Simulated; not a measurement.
**Effect of uniaxial strain ε_zz = +2.40 % on MoTe2**

Start from MoTe2 (space group P6_3/mmc, No. 194; a = 3.434 Å, c = 13.329 Å; layered, stacked along the Cartesian z axis). Axes: x lies along a and z along c of the hexagonal cell.

It is then changed as follows: uniaxial strain ε_zz = +2.40 %, all other strain components held at zero; the atoms relax in the strained cell.

Computed with plane-wave PAW DFT at the PBEsol-D3(BJ) level (unnamed code 420 eV), no SOC. k-mesh 11×11×3 (Γ-centred); smearing 0.05 eV (Fermi–Dirac).

The volume per atom goes up by 0.54 Å³ (22.69 Å³ → 23.23 Å³) and the space group stays P6_3/mmc (No. 194). The shortest interatomic distance rises by 0.54 pm to 269.4 pm and the energy increases by 3.7 meV/atom. The pressure (mean of the normal stresses, compression positive) goes from zero to -1.01 GPa and the band gap rises by 0.22 eV, from 0.33 eV to 0.55 eV. The gap character stays indirect, K–Γ (81 % along) → K–Γ (44 % along) and the smallest direct gap increases by 0.108 eV (0.79 eV → 0.89 eV). The largest internal atomic displacement comes out as 0.036 Å and the stress (xx, yy, zz, yz, xz, xy; compression positive) is (-0.49, -0.49, -2.05, 0.00, 0.00, 0.00) GPa.

Final structure:

```
MoTe2
1.0
    3.43402     0.00000     0.00000
   -1.71701     2.97395     0.00000
    0.00000     0.00000    13.64931
Te Mo
4 2
Direct
  0.66667   0.33333   0.38360
  0.33333   0.66667   0.88360
  0.33333   0.66667   0.61640
  0.66667   0.33333   0.11640
  0.66667   0.33333   0.75000
  0.33333   0.66667   0.25000
```

With Te present, leaving out spin-orbit coupling can change the band edges. Stability against distortions was not tested.
